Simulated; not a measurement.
Pair distribution function (total) of Al (fcc), cell Al108, started from the crystal, held near 2 GPa [in the run: it stayed crystalline; mean temperature 306 K (target 300 K); density 2.73 g/cm³; one k-point, which a denser mesh shifts by 0.1 GPa in pressure and 0.03 eV/Å in forces], from MD at 306 K. Method: PBE (plane waves, PAW). Volume per atom 16.39 Å³, mean pressure 2.1 GPa.

```json
[
 {"r (Å)": "1.86", "g(r)": "0.00"},
 {"r (Å)": "1.90", "g(r)": "0.00"},
 {"r (Å)": "1.94", "g(r)": "0.00"},
 {"r (Å)": "1.98", "g(r)": "0.00"},
 {"r (Å)": "2.02", "g(r)": "0.00"},
 {"r (Å)": "2.06", "g(r)": "0.00"},
 {"r (Å)": "2.10", "g(r)": "0.00"},
 {"r (Å)": "2.14", "g(r)": "0.00"},
 {"r (Å)": "2.18", "g(r)": "0.00"},
 {"r (Å)": "2.22", "g(r)": "0.00"},
 {"r (Å)": "2.26", "g(r)": "0.00"},
 {"r (Å)": "2.30", "g(r)": "0.00"},
 {"r (Å)": "2.34", "g(r)": "0.00"},
 {"r (Å)": "2.38", "g(r)": "0.00"},
 {"r (Å)": "2.42", "g(r)": "0.00"},
 {"r (Å)": "2.46", "g(r)": "0.00"},
 {"r (Å)": "2.50", "g(r)": "0.01"},
 {"r (Å)": "2.54", "g(r)": "0.05"},
 {"r (Å)": "2.58", "g(r)": "0.22"},
 {"r (Å)": "2.62", "g(r)": "0.61"},
 {"r (Å)": "2.66", "g(r)": "1.55"},
 {"r (Å)": "2.70", "g(r)": "2.98"},
 {"r (Å)": "2.74", "g(r)": "4.66"},
 {"r (Å)": "2.78", "g(r)": "6.25"},
 {"r (Å)": "2.82", "g(r)": "7.19"},
 {"r (Å)": "2.86", "g(r)": "6.89"},
 {"r (Å)": "2.90", "g(r)": "5.98"},
 {"r (Å)": "2.94", "g(r)": "4.63"},
 {"r (Å)": "2.98", "g(r)": "3.09"},
 {"r (Å)": "3.02", "g(r)": "1.95"},
 {"r (Å)": "3.06", "g(r)": "1.11"},
 {"r (Å)": "3.10", "g(r)": "0.55"},
 {"r (Å)": "3.14", "g(r)": "0.26"},
 {"r (Å)": "3.18", "g(r)": "0.11"},
 {"r (Å)": "3.22", "g(r)": "0.05"},
 {"r (Å)": "3.26", "g(r)": "0.01"},
 {"r (Å)": "3.30", "g(r)": "0.00"},
 {"r (Å)": "3.34", "g(r)": "0.00"},
 {"r (Å)": "3.38", "g(r)": "0.00"},
 {"r (Å)": "3.42", "g(r)": "0.00"},
 {"r (Å)": "3.46", "g(r)": "0.00"},
 {"r (Å)": "3.50", "g(r)": "0.00"},
 {"r (Å)": "3.54", "g(r)": "0.00"},
 {"r (Å)": "3.58", "g(r)": "0.00"},
 {"r (Å)": "3.62", "g(r)": "0.01"},
 {"r (Å)": "3.66", "g(r)": "0.01"},
 {"r (Å)": "3.70", "g(r)": "0.04"},
 {"r (Å)": "3.74", "g(r)": "0.09"},
 {"r (Å)": "3.78", "g(r)": "0.17"},
 {"r (Å)": "3.82", "g(r)": "0.35"},
 {"r (Å)": "3.86", "g(r)": "0.57"},
 {"r (Å)": "3.90", "g(r)": "0.90"},
 {"r (Å)": "3.94", "g(r)": "1.21"},
 {"r (Å)": "3.98", "g(r)": "1.48"},
 {"r (Å)": "4.02", "g(r)": "1.62"},
 {"r (Å)": "4.06", "g(r)": "1.59"},
 {"r (Å)": "4.10", "g(r)": "1.35"},
 {"r (Å)": "4.14", "g(r)": "1.03"},
 {"r (Å)": "4.18", "g(r)": "0.73"},
 {"r (Å)": "4.22", "g(r)": "0.44"},
 {"r (Å)": "4.26", "g(r)": "0.24"},
 {"r (Å)": "4.30", "g(r)": "0.12"},
 {"r (Å)": "4.34", "g(r)": "0.05"},
 {"r (Å)": "4.38", "g(r)": "0.02"},
 {"r (Å)": "4.42", "g(r)": "0.01"},
 {"r (Å)": "4.46", "g(r)": "0.01"},
 {"r (Å)": "4.50", "g(r)": "0.01"},
 {"r (Å)": "4.54", "g(r)": "0.03"},
 {"r (Å)": "4.58", "g(r)": "0.07"},
 {"r (Å)": "4.62", "g(r)": "0.16"},
 {"r (Å)": "4.66", "g(r)": "0.37"},
 {"r (Å)": "4.70", "g(r)": "0.72"},
 {"r (Å)": "4.74", "g(r)": "1.26"},
 {"r (Å)": "4.78", "g(r)": "1.98"},
 {"r (Å)": "4.82", "g(r)": "2.76"},
 {"r (Å)": "4.86", "g(r)": "3.44"},
 {"r (Å)": "4.90", "g(r)": "3.90"},
 {"r (Å)": "4.94", "g(r)": "3.99"},
 {"r (Å)": "4.98", "g(r)": "3.69"},
 {"r (Å)": "5.02", "g(r)": "3.17"},
 {"r (Å)": "5.06", "g(r)": "2.44"},
 {"r (Å)": "5.10", "g(r)": "1.72"},
 {"r (Å)": "5.14", "g(r)": "1.10"},
 {"r (Å)": "5.18", "g(r)": "0.63"},
 {"r (Å)": "5.22", "g(r)": "0.35"},
 {"r (Å)": "5.26", "g(r)": "0.17"},
 {"r (Å)": "5.30", "g(r)": "0.08"},
 {"r (Å)": "5.34", "g(r)": "0.05"},
 {"r (Å)": "5.38", "g(r)": "0.06"},
 {"r (Å)": "5.42", "g(r)": "0.12"}
]
```

### Question
State where the first shell ends and the number of neighbours in it.

### Answer
g is nil from 3.3 to 3.6 Å, so any cut there serves; 12.0 neighbours in the shell, from n = 4πρ∫r²g(r)dr.
